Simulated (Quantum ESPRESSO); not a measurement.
Converging the k-point mesh: KNbO3 (P4mm, 5 atoms in the cell)

```yaml
crystal:
  lattice:
    - [4.03303, 0.00000, 0.00000]
    - [0.00000, 4.03303, 0.00000]
    - [0.00000, 0.00000, 4.13084]
  atoms:
    - { symbol: K, position: [0.50000, 0.50000, 0.51205] }
    - { symbol: Nb, position: [0.00000, 0.00000, 0.01492] }
    - { symbol: O, position: [0.50000, 0.00000, 0.97414] }
    - { symbol: O, position: [0.00000, 0.50000, 0.97414] }
    - { symbol: O, position: [0.00000, 0.00000, 0.47165] }
```

Level of theory: PBE, PseudoDojo standard norm-conserving (PBE) pseudopotentials (plane waves; Quantum ESPRESSO).

Base settings: ecutwfc = 85 Ry; occupations = smearing; smearing = fd; degauss = 0.000734986 Ry; potentials = {K: K.upf, Nb: Nb.upf, O: O.upf}; K_POINTS = automatic 3 3 3 0 0 0; conv_thr = 1e-11 Ry.

The second cell is the first with its lattice scaled by 0.98.

Only quantities that move along the ladder and can be compared are tabulated.

The count of work is k-points × plane waves × bands × iterations; it is no time. Core times come from one kind of shared machine, to one figure; runs under 30 s give none.

The starting cell comes from a database of computed structures (which also holds hypothetical and non-ambient phases and stackings), without a prior relaxation at this level. Its lattice was rescaled by up to half a per cent. One atom was moved a little off its site on purpose. In the base run, forces exceed 1 eV/Å.

| K_POINTS | free energy less the last step's (meV/atom) | energy of the compressed cell less the first (meV/atom) | pressure (GPa) | largest difference of a force vector from the last step's (eV/Å) | gap on the mesh (eV) | count of work / last | core time / last (rough) |
|---|---|---|---|---|---|---|---|
| automatic 2 2 2 0 0 0 | 126.33 | 15.88 | -2.03 | 2.909 | 1.343 | 0.030 | – |
| automatic 3 3 3 0 0 0 | 13.63 | 11.13 | -2.94 | 0.552 | 1.864 | 0.031 | – |
| automatic 4 4 4 0 0 0 | 1.67 | 10.82 | -3.00 | 0.107 | 1.533 | 0.092 | 0.05 |
| automatic 5 5 5 0 0 0 | 0.19 | 10.84 | -3.00 | 0.016 | 1.691 | 0.092 | 0.06 |
| automatic 6 6 6 0 0 0 | 0.02 | 10.86 | -3.00 | 0.000 | 1.537 | 0.20 | 0.2 |
| automatic 7 7 6 0 0 0 | 0.05 | 10.87 | -2.99 | 0.000 | 1.621 | 0.20 | 0.2 |
| automatic 8 8 8 0 0 0 | 0.00 | 10.87 | -2.99 | 0.000 | 1.537 | 0.38 | 0.3 |
| automatic 10 10 9 0 0 0 | 0.00 | 10.87 | -2.99 | 0.000 | 1.538 | 0.50 | 0.5 |
| automatic 11 11 10 0 0 0 | 0.00 | 10.87 | -2.99 | 0.000 | 1.572 | 0.60 | 0.8 |
| automatic 13 13 13 0 0 0 | 0.00 | 10.87 | -2.99 | 0.000 | 1.562 | 1.0 | 1 |

Coarsest K_POINTS that holds the pressure within 0.1 GPa of the last step, with all finer ones: automatic 3 3 3 0 0 0, at 0.031 of the last step's count of work; the step before is off by 0.96 GPa.

Coarsest K_POINTS that holds the forces within 0.01 eV/Å of the last step, with all finer ones: automatic 6 6 6 0 0 0, at 0.20 of the last step's count of work and about 0.2 of the last step's time; the step before is off by 0.016 eV/Å.

Coarsest K_POINTS that holds the free energy within 5 meV/atom of the last step, with all finer ones: automatic 4 4 4 0 0 0, at 0.092 of the last step's count of work and about 0.05 of the last step's time; the step before is off by 14 meV/atom.

The energy difference between the two cells stays within 1 meV/atom of the last step's from automatic 3 3 3 0 0 0 on, the total only from automatic 5 5 5 0 0 0 on: much of the error is common to both cells and cancels.

The gap on the mesh jumps up and down from mesh to mesh; it is no smooth measure of convergence.
